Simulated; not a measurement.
Effect of biaxial strain +0.42 %, plane normal [111], relaxed out of plane on HgS

Consider HgS in the zinc blende structure (space group F-43m, No. 216; a = 5.992 Å). Axes: x, y, z lie along the cube axes.

Now apply this change: tensile biaxial strain of 0.42 % in the plane normal to [111], as in epitaxy on a mismatched substrate; the out-of-plane cell vector and the atoms relax.

Computed with PBE, PAW, 420 eV (no SOC). Settings: 10×10×10 k-points, 0.05 eV Fermi–Dirac smearing.

| quantity | base | changed | shift |
|---|---|---|---|
| volume per atom | 26.89 Å³ | 27.02 Å³ | +0.13 Å³ |
| space group | F-43m (No. 216) | R3m (No. 160) | – |
| shortest interatomic distance | 2.594 Å | 2.598 Å | +0.004 Å |
| energy relative to the base (free energy F) | 0 meV/atom | +0.3 meV/atom | +0.3 meV/atom |
| pressure (mean of the normal stresses, compression positive) | 0.0 GPa | -0.2 GPa | -0.2 GPa |
| band gap | zero | zero | – |
| out-of-plane strain (rough) | – | -0.34 % | – |
| mean in-plane stress (compression positive) (rough) | – | -0.4 GPa | – |

Without a gap, meshes like the base's 10×10×10 leave anisotropic stresses uncertain by several tenths of a GPa, and small strain energies with them. Spin-orbit coupling, missing from the scalar runs, can matter with Hg. Stability against distortions was not tested. The final runs are not spin-polarised. Gaps under 0.05 eV, about the width of the smearing, are given as zero. A zero or small gap of HgS can be the functional's error rather than a property of the material.
